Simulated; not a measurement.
# Dislocation cores: AlN (zinc blende, the less common polytype), 30 degree partial dipole on the glide set

All values below come from PBE (plane waves to 420 eV, PAW).

Two lines of opposite Burgers vector (1.798 Å) along the third cell vector, in a periodic array with alternating signs; 192 atoms, 2 lattice period(s) along the line, lines started 10.785 Å apart from the isotropic elastic field, cell sheared by the plastic strain and held. Neutral cell. Start: start 0.1 of the period along x, slip sign +1, 2 period. k-points: Γ-centred 1×1×4 mesh; occupations: Fermi-Dirac, 0.050 eV; spin polarisation not allowed. Spin-orbit coupling is left out.

The search over starts was small; the energy is an upper bound for this cell.

```yaml
energy over the perfect cell per length of line (core and elastic energy of this array, and the fault between the partials): 0.725 eV/Å
distance_between_the_nearest_two_lines_after_relaxation: 9.8 Å
pressure_of_the_held_cell: 1.03 GPa
place_of_the_lines_against_their_start: within 1.6 Å
number of neighbours within 2.256 Å: 3 for 4 atoms, 4 for 188 atoms
mean Al-N distance (least to greatest): 1.905 Å (1.786 to 1.990)
electronic_character_of_the_cell: no gap resolved at this smearing
```
